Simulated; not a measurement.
**Thickness series in MoSe2**

The parent structure is MoSe2 in the 2H-MoS2 type structure (space group P6_3/mmc, No. 194; a = 3.2771 Å, c = 12.7318 Å; layered, stacked along the Cartesian z axis).

Free-standing slabs (3 atom(s) a layer) normal to the stacking axis with 15 Å of vacuum; in-plane cell relaxed.

Levels (PAW): PBE-D3(BJ) (420 eV, spin-orbit coupling left out); r2SCAN (500 eV, without spin-orbit coupling); HSE06 (420 eV, no SOC); PBE+SOC (420 eV, spin-orbit coupling included).

Band gaps by level, all at the geometries relaxed with PBE-D3(BJ):

```csv
case,PBE-D3(BJ),r2SCAN,HSE06,PBE+SOC
base,0.74 eV,0.86 eV,1.22 eV,0.73 eV
1 layer,1.55 eV,1.65 eV,2.01 eV,1.45 eV
2 layers,1.10 eV,1.23 eV,1.63 eV,1.09 eV
3 layers,0.92 eV,1.08 eV,1.43 eV,0.94 eV
```

Single points use the geometry relaxed with PBE-D3(BJ). HSE06 was sampled on its mesh, a few special points and the semilocal edge points, so its gap is an upper bound. Differences between runs with and without spin-orbit coupling are approximate. Whether these cells are dynamically stable was not tested.
